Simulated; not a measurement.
Starting geometry of a relaxation of a model of amorphous Si17O40 on fcc Cu (111), as a machine-learned potential (CHGNet) left it. It is a model cell: composition and starting density were chosen by hand.

```
Cu48O40Si17
1.0
    7.70039     0.00000     0.00000
    0.00000     8.89165     0.00000
    0.00000     0.00000    21.38857
Cu Si O
48 17 40
Direct
  0.98943   0.17629   0.02662
  0.15106   0.42172   0.02606
  0.98456   0.68051   0.02261
  0.18477   0.92245   0.02618
  0.27758   0.22403   0.95545
  0.48002   0.40487   0.01795
  0.33033   0.66558   0.01753
  0.51034   0.90526   0.00921
  0.67657   0.16144   0.01696
  0.82405   0.41609   0.01990
  0.66182   0.66831   0.01663
  0.85558   0.92817   0.95205
  0.16312   0.08104   0.12210
  0.99369   0.33066   0.11883
  0.16831   0.58139   0.11735
  0.00245   0.83214   0.11856
  0.49376   0.07391   0.11224
  0.33012   0.32527   0.11365
  0.50040   0.57365   0.11173
  0.34030   0.82608   0.11312
  0.82878   0.07474   0.11727
  0.66376   0.32345   0.11392
  0.83508   0.58263   0.11490
  0.66994   0.82774   0.11024
  0.00447   0.98871   0.21888
  0.17305   0.24181   0.21680
  0.00513   0.49316   0.21446
  0.17392   0.74150   0.21351
  0.33658   0.98660   0.21362
  0.50278   0.23534   0.20948
  0.33729   0.48984   0.21297
  0.50584   0.73346   0.20971
  0.67023   0.98666   0.21168
  0.83742   0.23856   0.21416
  0.67588   0.48683   0.21050
  0.83705   0.74506   0.21463
  0.00847   0.15385   0.31161
  0.18525   0.40916   0.31043
  0.00421   0.65813   0.30800
  0.17600   0.90650   0.31164
  0.33953   0.14919   0.30816
  0.50946   0.40536   0.30419
  0.34143   0.65255   0.31033
  0.50907   0.89521   0.30535
  0.67558   0.15637   0.30608
  0.83600   0.40634   0.30897
  0.67282   0.65048   0.30642
  0.83807   0.90006   0.31434
  0.93554   0.40643   0.45202
  0.84802   0.93141   0.75247
  0.70026   0.17705   0.67744
  0.52261   0.22483   0.54587
  0.97845   0.43446   0.64497
  0.68491   0.17250   0.81119
  0.34381   0.77982   0.44896
  0.08449   0.52765   0.89726
  0.14820   0.71486   0.70324
  0.37564   0.63370   0.81098
  0.13614   0.87936   0.57313
  0.57998   0.87955   0.85115
  0.87874   0.64925   0.53770
  0.13141   0.22054   0.55429
  0.58140   0.52557   0.48545
  0.60948   0.05116   0.42724
  0.69602   0.48298   0.87487
  0.60228   0.22160   0.74329
  0.87032   0.08069   0.79871
  0.49199   0.16772   0.38470
  0.88824   0.56131   0.87012
  0.99830   0.56678   0.48387
  0.51079   0.88719   0.43221
  0.09385   0.05647   0.58542
  0.05657   0.02815   0.96657
  0.21849   0.53137   0.83810
  0.02010   0.37420   0.38403
  0.02317   0.83262   0.74200
  0.77904   0.00498   0.68590
  0.33103   0.67733   0.73855
  0.54426   0.06047   0.84443
  0.09913   0.36142   0.93085
  0.66374   0.83617   0.91909
  0.05042   0.55138   0.69724
  0.54292   0.40754   0.54172
  0.32241   0.19926   0.52426
  0.56786   0.17830   0.61808
  0.55870   0.54408   0.82202
  0.72259   0.43230   0.44122
  0.72624   0.30574   0.85923
  0.99018   0.27039   0.50076
  0.63759   0.12290   0.49782
  0.85288   0.30302   0.67127
  0.20466   0.78338   0.39174
  0.13863   0.66031   0.94737
  0.68069   0.67226   0.51403
  0.39198   0.79484   0.84753
  0.86655   0.53783   0.59736
  0.27181   0.84149   0.51677
  0.13845   0.34995   0.60880
  0.79724   0.02510   0.39305
  0.70137   0.83081   0.78971
  0.19924   0.79295   0.63659
  0.94675   0.81477   0.55335
  0.45726   0.10945   0.98345
  0.40934   0.60030   0.45348
  0.62526   0.49810   0.94715
```

Calculation: PBE, scalar-relativistic without spin-orbit coupling (plane waves to 420 eV, PAW). Sampling: a 2×2×1 Γ-centred mesh; Fermi-Dirac width 0.1 eV; no spin polarisation. The cell may change along c alone.

Neighbours within Cu-Cu 2.90 Å, Cu-Si 2.67 Å, Cu-O 2.38 Å, Si-Si 2.60 Å, Si-O 1.90 Å, O-O 1.58 Å count as bonded. Two cations that share two anions don't count as bonded, nor two that share one unless they lie closer than Cu-Cu 2.82 Å, Cu-Si 2.60 Å, Si-Si 2.38 Å.

What does the relaxation do?

The energy falls by 7 meV/atom in 9 steps, and the largest force component goes from 0.79 to 0.013 eV/Å. The calculation finished and met its thresholds. The volume changes by -0.2 %, to 1461.3 Å³ (the energy change holds a step of up to some meV/atom where a fresh plane-wave basis is taken at the new cell). Stress components of up to 1.4 GPa stay. Mean coordination at one set of cut-offs (metal atoms count anions alone where O, N, F or Cl are present; crystal and film together): Cu 0.46 to 0.54, Si 4.00 to 4.00, O 2.25 to 2.35.

Which 6 atoms move most, and how (Å, apart from the cell's own change and a common shift)?


| atom | dx | dy | dz |
|---|---|---|---|
| Cu8 | -0.26 | 0.17 | 0.17 |
| Cu11 | -0.13 | 0.16 | -0.23 |
| O79 | 0.26 | -0.08 | 0.09 |
| Cu45 | -0.19 | 0.17 | 0.08 |
| O82 | 0.19 | -0.17 | -0.05 |
| Cu41 | -0.13 | 0.17 | 0.13 |
